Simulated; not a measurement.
Take KTaO3 in the cubic perovskite structure (space group Pm-3m, No. 221; a = 3.985 Å) as the base. Axes: x, y, z lie along the cube axes.

Structures relaxed with PBEsol (plane waves to 420 eV, PAW, no spin-orbit coupling).

Base:

Simulated powder pattern, Cu Kα1, λ = 1.54056 Å (kinematic, ideal powder, no thermal factors, no anomalous dispersion; the 8 strongest lines at most, above 2 %, up to 2θ = 90°):

```json
[
 {"2θ (°)": "22.29", "I/Imax (%)": "69", "hkl": "(100)"},
 {"2θ (°)": "31.73", "I/Imax (%)": "100", "hkl": "(110)"},
 {"2θ (°)": "45.48", "I/Imax (%)": "32", "hkl": "(200)"},
 {"2θ (°)": "51.21", "I/Imax (%)": "32", "hkl": "(210)"},
 {"2θ (°)": "56.52", "I/Imax (%)": "40", "hkl": "(211)"},
 {"2θ (°)": "66.28", "I/Imax (%)": "19", "hkl": "(220)"},
 {"2θ (°)": "70.88", "I/Imax (%)": "16", "hkl": "(221)"},
 {"2θ (°)": "75.35", "I/Imax (%)": "18", "hkl": "(310)"}
]
```

Perturbation: compressive biaxial strain of 3.00 % in the plane normal to [001], as in epitaxy on a mismatched substrate; the out-of-plane cell vector and the atoms relax.

### Question
How do the reflections move or split?

### Answer

Simulated powder pattern, Cu Kα1, λ = 1.54056 Å (kinematic, ideal powder, no thermal factors, no anomalous dispersion; the 8 strongest lines at most, above 2 %, up to 2θ = 90°):

| 2θ (°) | I/Imax (%) | hkl |
|---|---|---|
| 22.04 | 36 | (001) |
| 22.99 | 66 | (100) |
| 32.06 | 100 | (101) |
| 32.73 | 47 | (110) |
| 46.97 | 29 | (200) |
| 56.71 | 20 | (112) |
| 58.00 | 38 | (211) |
| 67.04 | 19 | (202) |

The indices refer to the base's conventional cell; one index is shown for lines that coincide. The space group is now P4/mmm (No. 123).

Stability against distortions was not tested.

The program is a quantum-chemistry and plane-wave code.
